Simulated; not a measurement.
```
CELL_PARAMETERS angstrom
      3.37113     0.00000     0.00000
      0.00000     3.37113     0.00000
      0.00000     0.00000    43.24143
ATOMIC_POSITIONS crystal
  Ca 0.00000 0.00000 0.99936
  O  0.50000 0.50000 0.00060
  Ca 0.50000 0.50000 0.05628
  O  0.00000 0.00000 0.05618
  Ca 0.00000 0.00000 0.11253
  O  0.50000 0.50000 0.11254
  Ca 0.50000 0.50000 0.16882
  O  0.00000 0.00000 0.16882
  Ca 0.00000 0.00000 0.22511
  O  0.50000 0.50000 0.22510
  Ca 0.50000 0.50000 0.28137
  O  0.00000 0.00000 0.28147
  Ca 0.00000 0.00000 0.33828
  O  0.50000 0.50000 0.33705
  Cd 0.50000 0.50000 0.39333
  O  0.00000 0.00000 0.39331
  Cd 0.00000 0.00000 0.44827
  O  0.50000 0.50000 0.44823
  Cd 0.50000 0.50000 0.50340
  O  0.00000 0.00000 0.50340
  Cd 0.00000 0.00000 0.55853
  O  0.50000 0.50000 0.55854
  Cd 0.50000 0.50000 0.61368
  O  0.00000 0.00000 0.61368
  Cd 0.00000 0.00000 0.66882
  O  0.50000 0.50000 0.66882
  Cd 0.50000 0.50000 0.72396
  O  0.00000 0.00000 0.72397
  Cd 0.00000 0.00000 0.77911
  O  0.50000 0.50000 0.77911
  Cd 0.50000 0.50000 0.83424
  O  0.00000 0.00000 0.83425
  Cd 0.00000 0.00000 0.88937
  O  0.50000 0.50000 0.88942
  Cd 0.50000 0.50000 0.94431
  O  0.00000 0.00000 0.94433
```

Method: PBE (plane waves to 420 eV, PAW). No spin–orbit coupling; PBE gaps are too small against experiment. Its k-point mesh 9×9×1, Fermi–Dirac width 0.01 eV.

Problem. This cell holds two materials in layers. Name them, and give its gap.

Solution. A (001) superlattice of 7 layers of CaO and 11 of CdO (both in the rock salt type), in-plane lattice that of CdO; the cell holds Ca7O18Cd11.
The strain of bulk CaO held on this lattice, in plane and along the normal comes out as -1.32 %, then +0.77 %. The PBE gap of the superlattice over the mesh and listed points off it comes out as closed, bands overlapping by 0.1 eV.
